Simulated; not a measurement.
The parent structure is P (space group Cmce, No. 64; layered, stacked along the Cartesian y axis; relaxed with 0.1 eV smearing).

```
P
1.0
    1.66147    -5.09300     0.00000
    1.66147     5.09300     0.00000
    0.00000     0.00000     4.15785
P
4
Direct
  0.89346   0.10654   0.07150
  0.10654   0.89346   0.92850
  0.39346   0.60654   0.42850
  0.60654   0.39346   0.57150
```

Cartesian axes are those of the cell as printed.

The values are results of PBE-D3(BJ), PAW, 420 eV (no SOC), earlier PAW set, not measurements.

Base values:

The pressure is 0.0 GPa.

Now apply this change: biaxial strain −0.64 %, plane normal [001], relaxed out of plane (Cartesian); in-plane vectors clamped, the third vector and the atoms free.

**Question.** Estimate the effect on the out-of-plane strain and pressure.

**Answer.** The out-of-plane strain comes out as +0.70 %; the pressure (mean of the normal stresses, compression positive) goes from zero to 0.5 GPa.

Whether these cells are dynamically stable was not tested.
